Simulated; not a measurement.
Defect migration in theta Al2O3: O vacancy, neutral cell. These are PBE, PAW (plane waves to 420 eV) values and carry that method's errors.

Settings: 120 host sites, the relaxed PBE lattice, the Γ point alone, smearing 0.01 eV, spin-restricted, no image-charge correction. Energies are static. The host's phase is taken as given; its stability against other phases was not computed. The charge state is imposed; whether it is stable for some Fermi level was not computed. Forms of the defect that were not tried may lie lower. The start lies 0.29 eV above the lowest site run (PBE).

Barriers: single points on a 2×2×2 k-point mesh shifted by half a step at the bands' geometries (they differ from the bands' own by up to 0.34 eV, and are uncertain by about as much).

The step: a nearby O atom hops onto the vacant site. Atoms about the jump, Cartesian Å from the middle of the jump, before and after:

```
atom     x0     y0     z0     x1     y1     z1
----  -----  -----  -----  -----  -----  -----
O1     0.00   1.48   0.00   0.00  -1.48   0.00
Al2   -0.32   0.02   1.14  -0.32  -0.02   1.14
Al3   -0.41   1.46  -1.73  -0.35   1.47  -1.54
Al4   -0.35  -1.47  -1.54  -0.41  -1.46  -1.73
O5    -1.34  -0.02  -1.99  -1.34   0.02  -1.99
O6     2.45   0.00  -1.20   2.45   0.00  -1.20
O7     1.53  -0.02   1.75   1.53   0.02   1.75
O8    -2.18   0.00   0.81  -2.18   0.00   0.81
Al9    2.86   0.00   0.52   2.86   0.00   0.52
O10    0.91   1.47  -2.97   0.91   1.47  -2.95
O11    0.91  -1.47  -2.95   0.91  -1.47  -2.97
O12   -0.47  -1.47   2.48  -0.47  -1.47   2.53
O13   -0.47   1.47   2.53  -0.47   1.47   2.48
Al14  -0.32   2.94   1.15  -0.32   2.96   1.14
Al15  -0.32  -2.96   1.14  -0.32  -2.94   1.15
Al16   2.75  -1.47  -2.35   2.76  -1.47  -2.34
Al17   2.76   1.47  -2.34   2.75   1.47  -2.35
```

### Question
Predict the transition state.

### Answer

```
atom      x      y      z
----  -----  -----  -----
O1     0.18   0.00  -0.41
Al2   -0.37   0.00   1.28
Al3   -0.38   1.36  -1.64
Al4   -0.38  -1.36  -1.65
O5    -1.45   0.00  -2.19
O6     2.63   0.00  -1.24
O7     1.54   0.00   1.81
O8    -2.19   0.00   0.81
Al9    2.83   0.00   0.51
O10    0.92   1.45  -2.97
O11    0.92  -1.45  -2.97
O12   -0.49  -1.48   2.47
O13   -0.49   1.47   2.47
Al14  -0.34   3.01   1.19
Al15  -0.34  -3.01   1.19
Al16   2.79  -1.47  -2.36
Al17   2.79   1.47  -2.36
```
It lies 3.13 eV above the start and 3.13 eV above the end. The saddle point's order was not checked, and it lies on a symmetry element of the cell, where a band can be held.
